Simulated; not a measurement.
# Worked energetics: C(100)-2x1

System: C(100)-2x1, 6 layers in a 10.1 x 7.5 Å surface cell, sampled on 1x2x1. Method: PBE-D3(BJ) (plane waves to 420 eV, PAW). The slab states were run without spin polarisation. Energies are electronic; tops by NEB or saddle search, between relaxed ends that need not be the lowest states, on an unconverged cell and mesh. The program's default check of the saddle order raised no doubt, which doesn't prove first order.

Consider this step: HF dissociates at its F-H bond, F on C and H on C (intradimer).

The adsorption energy of HF at the start, against the free HF and the surface before it arrives, is -0.22 eV.

Total energies of the cell in eV (only differences have meaning):

```tsv
state	energy (eV)
start	-19056.352
top of the barrier	-19055.730
end	-19059.392
```

Problem. Work out the barrier, the reaction energy, the back barrier, whether reaction or desorption wins, the rate at 523 K and the temperature at which it reaches one per second, for an assumed prefactor of 1e13 per second.

Solution. Barrier = -19055.730 - (-19056.352) = 0.62 eV. Reaction energy = -19059.392 - (-19056.352) = -3.04 eV. Back barrier = -19055.730 - (-19059.392) = 3.66 eV.
Against the free HF and the slab the top lies at adsorption energy + barrier = -0.22 + 0.62 = +0.40 eV, above the separated reactants, so on energy alone an adsorbed molecule leaves more readily than it reacts.
With equal prefactors, reaction over desorption at 523 K = exp((0.22 - 0.62) / 0.0451) = about 10^-3.9; desorption usually has the larger prefactor, which lowers this ratio.
With an assumed prefactor of 1e13 per second, the rate at 523 K (kT = 0.0451 eV) is 1e13 x exp(-0.62 / 0.0451) = about 10^7.0 per second, and it reaches one per second at T = 0.62 / (8.617e-5 x ln 1e13) = about 240 K. This rate is for a molecule that stays adsorbed; most leave first. A hydrogen atom moves in this step, so zero-point energy and tunnelling, left out here, usually make it faster, above all at low temperature.
